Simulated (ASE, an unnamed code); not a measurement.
composition KNaCl2, cell K16Na16Cl32, brought to this temperature after a much hotter stage, at a temperature that wasn't checked against the liquidus, so perhaps supercooled [in the CHGNet run: it was liquid; mean temperature 861 K (target 840 K); density 1.50 g/cm³, volume +5 % from the start cell's], 840 K. 6 frames were taken from MD with the machine-learned potential CHGNet 0.3.0 run with ASE and computed both with PBE (unnamed code) and with the machine-learned potential CHGNet 0.3.0.

```json
{
 "plane_wave_cutoff": "420 eV",
 "k-points": "Γ only",
 "Fermi-Dirac width": "0.072 eV",
 "spin": "not polarised; no spin-orbit coupling"
}
```

The cell was prepared with CHGNet: 80 FIRE steps from the random lattice; melt: 800 steps of 2.0 fs, 1581 K, NVT (Langevin); cool: 300 steps of 2.0 fs, 1581 to 1069 K, NVT (Langevin); cool: 400 steps of 2.0 fs, 1069 to 840 K, Langevin with a Berendsen-type barostat every 10 steps; settle: 800 steps of 2.0 fs, 840 K, Langevin with a Berendsen-type barostat every 10 steps; hold: 300 steps, 840 K, NVT (Langevin) at the mean cell. The atoms began on random sites, so units and networks may differ from a laboratory melt's. On the run's last frame a denser k-mesh moved the forces by 0.001 eV/Å rms, the static pressure by 0.00 GPa and the free energy by 0 meV/atom, which is about how far such values are converged in k-points.

**Question.** How well does the machine-learned potential reproduce the DFT forces, energies and pressure here?

**Answer.** 
| Quantity | Value |
|---|---|
| rms force component in DFT | 0.38 eV/Å |
| rms force difference, CHGNet less DFT | 0.087 eV/Å |
| relative force difference | 23 % |
| slope of CHGNet against DFT forces | 0.92 |
| rms difference of relative energies | 2.5 meV/atom |
| spread of DFT energies over the frames | 6.1 meV/atom |
| static pressure, CHGNet less DFT | -0.12 GPa |
| force difference by element | Cl 0.083, K 0.081, Na 0.099 eV/Å |
Forces are off by 23 % of their rms size. The potential was trained on another code's PBE and PBE+U relaxation paths of database crystals (MPtrj), so part of the difference may be that of settings. The k-mesh hardly matters: a denser one moves the DFT forces of one frame by 0.001 eV/Å rms and its pressure by 0.00 GPa.
